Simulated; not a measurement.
Functionals compared on NH2 on the 1x1 (111) surface of ceria (cut with top plane O), one in a 2x2 cell, started at the site 'top Ce', in the program (plane waves, PAW). The structure was relaxed with PBE; the other rows are single points on it, each with its references at the same level. Cutoff 420 eV (500 eV for r2SCAN). The points keep PBE's geometry, so the relaxation of a polaron and the settling of charge on one site are left out. All four functionals used the mesh 3x3x1.

Host crystal: ceria, with a band gap (PBE, scalar-relativistic without spin-orbit coupling).

Slab: 39 atoms, 7.8 Å thick at the start under the adsorbate (thin: gaps and levels are the slab's own); k 3x3x1, smearing 0.01 eV, dipole-corrected; 16 atoms held, the rest relaxed; held to the start's symmetry, so lower structures may exist; spin-polarised, ending with about 1.0 μB a cell; orders that need a larger cell were not tried, no spin-orbit, no U, no dispersion correction. It is one chosen start, not shown to be the lowest state of the adsorbate. These notes are the PBE run's. r2SCAN: The program's check for a lower electronic state was not made. HSE06: The program's check for a lower electronic state was not made. Adsorption energies are against NH3(g) − ½ H2(g). A negative adsorption energy means that the adsorbate is more stable on the surface than in its reference.

```json
[
 {"functional": "PBE", "adsorption energy (eV)": "2.07", "gap of the slab on its k-mesh (eV)": "1.36", "highest filled level below the top vacuum level (eV)": "5.50", "magnetic moment of the cell (μB)": "1.00"},
 {"functional": "RPBE", "adsorption energy (eV)": "2.13", "gap of the slab on its k-mesh (eV)": "1.41", "highest filled level below the top vacuum level (eV)": "5.41", "magnetic moment of the cell (μB)": "1.00"},
 {"functional": "r2SCAN", "adsorption energy (eV)": "1.89", "gap of the slab on its k-mesh (eV)": "1.97", "highest filled level below the top vacuum level (eV)": "5.74", "magnetic moment of the cell (μB)": "1.00"},
 {"functional": "HSE06", "adsorption energy (eV)": "?", "gap of the slab on its k-mesh (eV)": "?", "highest filled level below the top vacuum level (eV)": "?", "magnetic moment of the cell (μB)": "1.00"}
]
```

**Question.** Some entries are withheld; supply them.

**Answer.** 
- HSE06, adsorption energy (eV): 2.11
- HSE06, gap of the slab on its k-mesh (eV): 3.19
- HSE06, highest filled level below the top vacuum level (eV): 6.40

The program is a code for electronic structure.
